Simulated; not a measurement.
```yaml
crystal:
  lattice:
    - [24.00000, 0.00000, 0.00000]
    - [0.00000, 24.00000, 0.00000]
    - [0.00000, 0.00000, 5.47820]
  atoms:
    - { symbol: Si, position: [0.27255, 0.50000, 0.00000] }
    - { symbol: Si, position: [0.32957, 0.44368, 0.75209] }
    - { symbol: Si, position: [0.32957, 0.55632, 0.24791] }
    - { symbol: Si, position: [0.38678, 0.38678, 0.99727] }
    - { symbol: Si, position: [0.38616, 0.50000, 0.50000] }
    - { symbol: Si, position: [0.38678, 0.61322, 0.00273] }
    - { symbol: Si, position: [0.44368, 0.32957, 0.75209] }
    - { symbol: Si, position: [0.44312, 0.44312, 0.25034] }
    - { symbol: Si, position: [0.44312, 0.55688, 0.74966] }
    - { symbol: Si, position: [0.44368, 0.67043, 0.24791] }
    - { symbol: Si, position: [0.50000, 0.27255, 0.00000] }
    - { symbol: Si, position: [0.50000, 0.38616, 0.50000] }
    - { symbol: Si, position: [0.50000, 0.50000, 0.00000] }
    - { symbol: Si, position: [0.50000, 0.61384, 0.50000] }
    - { symbol: Si, position: [0.50000, 0.72745, 0.00000] }
    - { symbol: Si, position: [0.55632, 0.32957, 0.24791] }
    - { symbol: Si, position: [0.55688, 0.44312, 0.74966] }
    - { symbol: Si, position: [0.55688, 0.55688, 0.25034] }
    - { symbol: Si, position: [0.55632, 0.67043, 0.75209] }
    - { symbol: Si, position: [0.61322, 0.38678, 0.00273] }
    - { symbol: Si, position: [0.61384, 0.50000, 0.50000] }
    - { symbol: Si, position: [0.61322, 0.61322, 0.99727] }
    - { symbol: Si, position: [0.67043, 0.44368, 0.24791] }
    - { symbol: Si, position: [0.67043, 0.55632, 0.75209] }
    - { symbol: Si, position: [0.72745, 0.50000, 0.00000] }
    - { symbol: H, position: [0.23574, 0.53602, 0.84504] }
    - { symbol: H, position: [0.23574, 0.46398, 0.15496] }
    - { symbol: H, position: [0.29388, 0.40721, 0.59281] }
    - { symbol: H, position: [0.29388, 0.59279, 0.40719] }
    - { symbol: H, position: [0.35068, 0.35068, 0.15653] }
    - { symbol: H, position: [0.35068, 0.64932, 0.84347] }
    - { symbol: H, position: [0.40721, 0.29388, 0.59281] }
    - { symbol: H, position: [0.40721, 0.70612, 0.40719] }
    - { symbol: H, position: [0.53602, 0.23574, 0.84504] }
    - { symbol: H, position: [0.46398, 0.23574, 0.15496] }
    - { symbol: H, position: [0.46398, 0.76426, 0.84504] }
    - { symbol: H, position: [0.53602, 0.76426, 0.15496] }
    - { symbol: H, position: [0.59279, 0.29388, 0.40719] }
    - { symbol: H, position: [0.59279, 0.70612, 0.59281] }
    - { symbol: H, position: [0.64932, 0.35068, 0.84347] }
    - { symbol: H, position: [0.64932, 0.64932, 0.15653] }
    - { symbol: H, position: [0.70612, 0.40721, 0.40719] }
    - { symbol: H, position: [0.70612, 0.59279, 0.59281] }
    - { symbol: H, position: [0.76426, 0.46398, 0.84504] }
    - { symbol: H, position: [0.76426, 0.53602, 0.15496] }
```

Method: PBE (plane waves to 420 eV, PAW). Mesh 1×1×6. No spin polarisation. Periodic along z alone, with about 11 Å of vacuum beside it. An idealised model, cut from the bulk lattice. It keeps the symmetry and period of its start, so it need not be a minimum against all distortions.

Task: Tabulate the two highest filled and two lowest empty levels along the axis, from the valence top.

Result: 
| k (2π/c) | v2 (eV) | v1 (eV) | c1 (eV) | c2 (eV) |
|---|---|---|---|---|
| 0.000 | 0.00 | 0.00 | 2.60 | 2.63 |
| 0.042 | -0.01 | -0.01 | 2.62 | 2.65 |
| 0.083 | -0.03 | -0.03 | 2.68 | 2.70 |
| 0.125 | -0.05 | -0.05 | 2.75 | 2.75 |
| 0.167 | -0.08 | -0.06 | 2.84 | 2.84 |
| 0.208 | -0.11 | -0.07 | 2.86 | 2.94 |
| 0.250 | -0.14 | -0.09 | 2.89 | 3.03 |
| 0.292 | -0.17 | -0.13 | 2.93 | 3.13 |
| 0.333 | -0.21 | -0.19 | 2.98 | 3.25 |
| 0.375 | -0.26 | -0.26 | 3.05 | 3.41 |
| 0.417 | -0.33 | -0.33 | 3.12 | 3.44 |
| 0.458 | -0.41 | -0.41 | 3.20 | 3.43 |
| 0.500 | -0.48 | -0.48 | 3.24 | 3.38 |
